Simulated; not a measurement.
# Input and output of a self-consistent single point for MnS (P6_3mc, 4 atoms in the cell) (unnamed code)

Method: LDA (PW92), default PAW files made with PBE (plane waves; the unnamed code).

The input file:

Unnamed-code input:
```yaml
# MnS
crystal:
  lattice:
    - [3.97334800, 0.00000000, 0.00000000]
    - [-1.98667400, 3.44102100, 0.00000000]
    - [0.00000000, 0.00000000, 6.37424300]
  atoms:
    - { symbol: Mn, position: [0.33333300, 0.66666700, 0.99884000], spin: 4.0 }
    - { symbol: Mn, position: [0.66666700, 0.33333300, 0.49886000], spin: 4.0 }
    - { symbol: S, position: [0.66666700, 0.33333300, 0.12615000] }
    - { symbol: S, position: [0.33333300, 0.66666700, 0.62614000] }
basis:
  ecutwfc: 420.0
kpoints:
  mp_grid: { grid: [8, 8, 4] }
hamiltonian:
  xc: lda
  pseudopotentials: { kind: paw }
magnetization:
  spin_polarized: true
scf:
  occupations: { method: fermi_dirac, width: 0.1 }
output:
  forces: true
  eigenvalues: true
  stress: true
```

Output, abridged:

```
WARN the atoms were moved onto the symmetric positions of the space group found under crystal.symmetry.tolerance 1.0e-5 (fractional …
WARN at least one further symmetry operation maps every atom of the structure, as the run holds it, onto an atom to within 2.00e-5 (fractional), and is not …
WARN dft: RAYON_NUM_THREADS=1 ignored (pool sized by the plan → 1); use --threads N
Pseudopotentials: kind: paw
Pseudopotential: Mn, paw, valence charge 15
Pseudopotential: S, paw, valence charge 6
Crystal: 4 atoms, lattice volume = 87.151 Å³
Basis set: ecut = 420 eV, 1725 PW (Γ)
Bands: 30, of which v1, the nominal top of the filled ones, is band 21 counted from 1 (20 counted from 0)
Symmetry: 6 space group operations
Space group: P3m1 (ITA 156), of the structure as read, at distance tolerance 4.4e-5 Å
Magnetic group: BNS 156.49 (UNI 1279), of the structure as read, at distance tolerance 4.4e-5 Å
k-points: 35 of 256 (time reversal used)
PAW frozen core: Mn, regenerated for the run's functional, and the local potential with it
PAW frozen core: S, regenerated for the run's functional, and the local potential with it
Initial density: superposition of atomic densities (chi_scale 0.1, normalization cell, long waves kept (reshape's long-wave potential 0.00 eV rms))
Starting moments: Σ|m| = 8 μB on 2 of 4 sites
Initial wavefunctions: pseudopotential atomic-orbital guess
Eigensolver: davidson
Functional: x = slater, c = lda
SCF iter   1: F=—  HF=-9421.789421 eV  |F-HF|=—  |Δ(HF+E_count)|=         —  Δρ=7.47e-2 (↑7.47e-2 ↓1.85e-2)  dr2=4.39e0  dr2_m=1.33e0  M=9.504 μB ∫|m|=9.504 μB  β_m=0.30  ethr=3.10e-3  ⟨swp⟩=5.4  Hψ=8240  notcnv=0
Mixer restart at iter 1: flushing history
all-band conjugate gradients solve this SCF's bands
preconditioner: auto → Kerker (q_TF=auto, 2.416 Å⁻¹)
spin=Collinear: Kerker preconditioning applied to the charge; magnetization (m = ρ↑ − ρ↓) channel mixes plain (no charge-response kernel on spin).
SCF iter   2: F=—  HF=-9421.910503 eV  |F-HF|=—  |Δ(HF+E_count)|=   1.21e-1  Δρ=3.92e-2 (↑3.92e-2 ↓1.61e-2)  dr2=1.35e0  dr2_m=4.72e-1  M=9.542 μB ∫|m|=9.542 μB  β_m=0.46  ethr=3.10e-3  ⟨swp⟩=3.0  Hψ=4424  notcnv=0  defer=1
   [... lines left out ...]
SCF iter  20: F=—  HF=-9422.470246 eV  |F-HF|=—  |Δ(HF+E_count)|=   1.52e-7  Δρ=6.02e-6 (↑6.02e-6 ↓3.33e-6)  dr2=1.62e-7  dr2_m=5.15e-9  M=0.000 μB ∫|m|=8.945 μB  β_m=0.99  ethr=3.41e-9  ⟨swp⟩=2.3  Hψ=2838  notcnv=0
SCF iter  21: F=—  HF=-9422.470246 eV  |F-HF|=—  |Δ(HF+E_count)|=   8.53e-9  Δρ=1.96e-6 (↑1.32e-6 ↓1.96e-6)  dr2=1.76e-8  dr2_m=8.15e-10  M=0.000 μB ∫|m|=8.945 μB  β_m=0.99  ethr=3.86e-10  ⟨swp⟩=1.7  Hψ=2363  notcnv=0
iter 22 met the thresholds in force, and the SCF goes on: an eigenvalue changes by 0.93 meV, over its tolerance of 0.50 meV (output.eigenvalues, Limitations)
SCF iter  22: F=-9422.470246 eV  HF=-9422.470246 eV  |F-HF|=3.55e-8  |Δ(HF+E_count)|=   2.52e-9  Δρ=3.01e-6 (↑2.97e-6 ↓3.01e-6)  dr2=3.70e-8  dr2_m=2.16e-10  M=0.000 μB ∫|m|=8.945 μB  β_m=0.89  ethr=4.20e-11  ⟨swp⟩=2.2  Hψ=6222  notcnv=0
SCF iter  23: F=-9422.470246 eV  HF=-9422.470246 eV  |F-HF|=7.02e-10  |Δ(HF+E_count)|=   3.94e-9  Δρ=5.38e-7 (↑5.20e-7 ↓5.38e-7)  dr2=1.35e-9  dr2_m=8.90e-11  M=0.000 μB ∫|m|=8.945 μB  ethr=4.20e-11  ⟨swp⟩=1.8  Hψ=5845  notcnv=0
SCF 1 converged in 23 iterations: F = -9422.470246 eV  dr2 = 1.35e-9
the search or the solves at the SCF's close seem to have found levels that the self-consistency loop had missed (the run counts 1) …
WARN: the starting moments were not kept: 1 of 2 ended reversed and 1 kept their direction, counting a site from 0.1 μB …
this state was not tested for a lower state beside it, because too few of the mixer's solves of this state at the end of the SCF gave a reading for the test …
SCF converged after 23 iterations
an eigenvalue changed by more than its tolerance at an iteration that met the thresholds in force, so the SCF went on 1 time …
Magnetization: 0.0000 μB (21.0000 up, 21.0000 down)
Absolute magnetization: 8.9456 μB (∫|ρ↑−ρ↓|, with the PAW one-centre terms)
Spin contamination: 4.5767 ħ² per cell (⟨S²⟩ above its minimum at these occupations)
Per-site moments (μB) at R_I (Å): [(3.8960748258282365, 0.9799681510162499), (-3.8960982369336565, 0.9799944447686251), (0.054092377422898526, 0.9799944447686251), (-0.054095734669810616, 0.9799681510162499)]
Free energy (F): -9422.470246 eV
Harris-Foulkes:  -9422.470246 eV  (|F-HF|=7.02e-10)
Internal energy: -9422.461516 eV  (E = F + TS)
E sigma→0 (E₀):  -9422.465881 eV
Entropy (-TS):   -0.008730 eV (-2.183 meV/atom)
Fermi energy:    7.050565 eV
   [... lines left out ...]
--- Stress (GPa, compression-positive) ---
       -6.687561      -0.000000       0.000000
        0.000000      -6.687561      -0.000000
        0.000000      -0.000000      -8.823961
  P = ⅓ Tr σ = -7.3997 GPa (-73.997 kbar)
  The stress holds the Pulay correction. Without it, at fixed plane waves, as pw.x and ABINIT print it: P = -7.4213 GPa
--- Band table (eV; the first three rows and the last of 70) ---
  k-point 0 ↑: bands = ["-73.7283", "-69.4626", "-42.8521", "-42.8521", "-42.7969", "-38.6808", "-38.6800", "-38.6800", "-6.5567", "-5.8172", "1.7013", "2.6538", "2.6538", "3.0029", "3.7113", "3.7113", "4.5738", "4.5738", "5.9707", "6.7776", [...]
  k-point 1 ↑: bands = ["-73.7283", "-69.4626", "-42.8521", "-42.8521", "-42.7969", "-38.6808", "-38.6800", "-38.6800", "-6.4644", "-5.9303", "1.8521", "2.6510", "2.6510", "2.8201", "3.6791", "3.6791", "4.6235", "4.6235", "5.9728", "6.7860", [...]
  k-point 2 ↑: bands = ["-73.7283", "-69.4626", "-42.8521", "-42.8521", "-42.7969", "-38.6808", "-38.6800", "-38.6800", "-6.2887", "-6.1266", "2.1178", "2.5147", "2.6482", "2.6482", "3.6498", "3.6498", "4.6707", "4.6707", "6.0087", "6.7936", [...]
  k-point 34 ↓: bands = ["-73.7282", "-69.4625", "-42.8543", "-42.8535", "-42.7967", "-38.6830", "-38.6819", "-38.6804", "-5.7734", "-5.6395", "1.8157", "2.0260", "2.4620", "2.9391", "3.1991", "3.7454", "4.2567", "4.6930", "5.1137", "5.4639", [...]
```

The run converged in 23 iterations.

The starting cell comes from a database of computed structures (which also holds hypothetical and non-ambient phases and stackings), without a prior relaxation at this level. Its lattice was rescaled by up to half a per cent. The magnetic order is the one reached from the typed start; others were not searched systematically. The program warned that a starting moment was not kept. With a pressure of about -7 GPa the cell is away from its equilibrium volume at this level. The unnamed code's pressure includes its estimate of the finite-basis (Pulay) stress.

Cost on one core of a shared machine: roughly 40 s.
